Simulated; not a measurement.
rock salt CaSe, (001) cell, on its own PBE lattice.

```xyz
4
Lattice="4.2125 0.0000 0.0000 0.0000 4.2125 0.0000 0.0000 0.0000 5.9572" Properties=species:S:1:pos:R:3 pbc="T T T"
Ca     0.0000     0.0000     0.0000
Se     2.1063     2.1063     0.0000
Ca     2.1063     2.1063     2.9786
Se     0.0000     0.0000     2.9786
```

Values marked by level come from PBE (plane waves to 420 eV, PAW); r2SCAN (plane waves to 500 eV, PAW); PBE with spin-orbit coupling (plane waves to 420 eV, PAW); HSE06 (plane waves to 420 eV, PAW); HSE06 with spin-orbit coupling (plane waves to 420 eV, PAW). Geometries and values that name no level are of the first. Values not marked SOC have no spin–orbit coupling; PBE gaps are too small against experiment. Its k-point mesh 7×7×5, Fermi–Dirac width 0.01 eV. HSE06 ran on meshes of its own (5×5×4, 4×4×3); its edges and gaps are taken over the mesh and over extra points off it, mostly where PBE has its edges.

All levels ran on one geometry.

| level | mesh | gap (eV) | valence edge over the mean potential (eV) | conduction edge (eV) |
|---|---|---|---|---|
| PBE | 7×7×5 | 2.08 | 2.12 | 4.20 |
| r2SCAN | 7×7×5 | 2.54 | 1.86 | 4.40 |
| HSE06 | 5×5×4 | … | … | … |
| PBE+SOC | 7×7×5 | 1.95 | 2.25 | 4.20 |
| HSE06+SOC | 4×4×3 | … | … | … |

Task: Complete the blanks.

Result: 
- HSE06, gap (eV): 3.03
- HSE06, valence edge over the mean potential (eV): 1.56
- HSE06, conduction edge (eV): 4.59
- HSE06+SOC, gap (eV): 2.88
- HSE06+SOC, valence edge over the mean potential (eV): 1.70
- HSE06+SOC, conduction edge (eV): 4.59
